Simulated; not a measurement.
Worked example: self-consistent single point of a (100) slab of TiO2 (cut from a parent of space group no. 136; 12 atoms in the cell) in the unnamed code.

Level of theory: PBE (plane waves, PAW; the unnamed code).

```
CELL_PARAMETERS angstrom
      4.57623     0.00000     0.00000
      0.00000     2.95112     0.00000
      0.00000     0.00000    22.64900
ATOMIC_POSITIONS crystal
  Ti 0.00000 0.00000 0.44949
  Ti 0.50000 0.50000 0.34846
  O  0.30500 0.00000 0.30906
  O  0.19500 0.50000 0.41009
  O  0.80500 0.50000 0.48889
  O  0.69500 0.00000 0.38786
  Ti 0.00000 0.00000 0.65154
  Ti 0.50000 0.50000 0.55051
  O  0.30500 0.00000 0.51111
  O  0.19500 0.50000 0.61214
  O  0.80500 0.50000 0.69094
  O  0.69500 0.00000 0.58991
```

Reference input (self-consistent single point, DFT, PBE, plane waves, default PAW files): basis.ecutwfc = 420 eV; kpoints.mp_grid.grid = 4 7 1; hamiltonian.xc = pbe; hamiltonian.pseudopotentials = {kind: paw} (the program's default PAW files); scf.occupations.method = fermi_dirac; scf.occupations.width = 0.05 eV. This run's input differs from it in these lines:

Unnamed-code input:
```diff
@@ -19,3 +19,3 @@
 basis:
-  ecutwfc: 420.0
+  ecutwfc: 250.0
 kpoints:
```

The program printed (abridged):

```
SCF iter   1: F=—  HF=-14534.640341 eV  |F-HF|=—  |Δ(HF+E_count)|=         —  Δρ=3.89e-2  dr2=1.50e0  ethr=1.77e-3  ⟨swp⟩=6.1  Hψ=2979  notcnv=0
all-band conjugate gradients solve this SCF's bands
preconditioner: auto → Resta (q_TF=auto, 2.249 Å⁻¹)
SCF iter   2: F=—  HF=-14534.245326 eV  |F-HF|=—  |Δ(HF+E_count)|=   3.95e-1  Δρ=1.62e-2  dr2=4.90e-1  ethr=1.57e-3  ⟨swp⟩=2.0  Hψ=1293  notcnv=0  defer=63
   [... lines left out ...]
SCF iter   7: F=—  HF=-14534.214686 eV  |F-HF|=—  |Δ(HF+E_count)|=   4.98e-6  Δρ=1.06e-4  dr2=3.50e-5  ethr=1.42e-7  ⟨swp⟩=2.8  Hψ=1351  notcnv=0  defer=57
SCF iter   8: F=—  HF=-14534.214863 eV  |F-HF|=—  |Δ(HF+E_count)|=   1.76e-4  Δρ=4.98e-5  dr2=8.37e-6  ethr=3.64e-8  ⟨swp⟩=2.0  Hψ=1071  notcnv=0  defer=57
SCF iter   9: F=—  HF=-14534.214862 eV  |F-HF|=—  |Δ(HF+E_count)|=   5.79e-7  Δρ=1.13e-5  dr2=4.19e-7  ethr=8.72e-9  ⟨swp⟩=2.0  Hψ=942  notcnv=0  defer=57
SCF iter  10: F=-14534.214862 eV  HF=-14534.214862 eV  |F-HF|=3.33e-8  |Δ(HF+E_count)|=   2.74e-7  Δρ=4.43e-6  dr2=6.70e-8  ethr=1.04e-10  ⟨swp⟩=12.5  Hψ=3296  notcnv=0
SCF 1 converged in 10 iterations: F = -14534.214862 eV  dr2 = 6.70e-8
Free energy (F): -14534.214862 eV
Internal energy: -14534.214862 eV  (E = F + TS)
E sigma→0 (E₀):  -14534.214862 eV
Fermi energy:    0.310118 eV
--- Forces (eV/Å), atoms counted from 1 ---
  atom   1  Ti    -0.19876644    -0.00000000    -0.08827783
  atom   2  Ti    -4.11320538     0.00000000    -0.55766313
  atom   3  O      2.38110791    -0.00000000     1.05133944
  atom   4  O      0.58611963     0.00000000    -0.50860752
  atom   5  O      0.10061004    -0.00000000    -0.08864917
  atom   6  O      1.24413262     0.00000000     0.07355646
  atom   7  Ti    -4.11320538     0.00000000     0.55766313
  atom   8  Ti    -0.19876644    -0.00000000     0.08827783
  atom   9  O      0.10061004    -0.00000000     0.08864917
   [... lines left out ...]
  atom  12  O      0.58611963     0.00000000     0.50860752
--- Stress (GPa, compression-positive) ---
       -2.461292       0.000000       0.000000
        0.000000      -5.448514       0.000000
        0.000000       0.000000      -1.366789
  P = ⅓ Tr σ = -3.0922 GPa (-30.922 kbar)
  The stress holds the Pulay correction. Without it, at fixed plane waves, as pw.x and ABINIT print it: P = -45.7457 GPa
```

The run converged in 10 iterations. Against the reference run the free energy rises by 1.50 eV/atom, the largest force goes from 3.778 to 4.151 eV/Å and the gap on the mesh hardly changes (2.315 to 2.320 eV).

The starting cell has typed, rounded lattice constants, without a prior relaxation at this level. The slab is cut from that crystal, and its faces are unrelaxed. Its lattice was rescaled by up to half a per cent. Spin polarisation is off, though cut faces can carry moments; a gap of a slab can lie between surface states. Forces in this geometry exceed 1 eV/Å. The cutoff lies below the one recommended for these files.
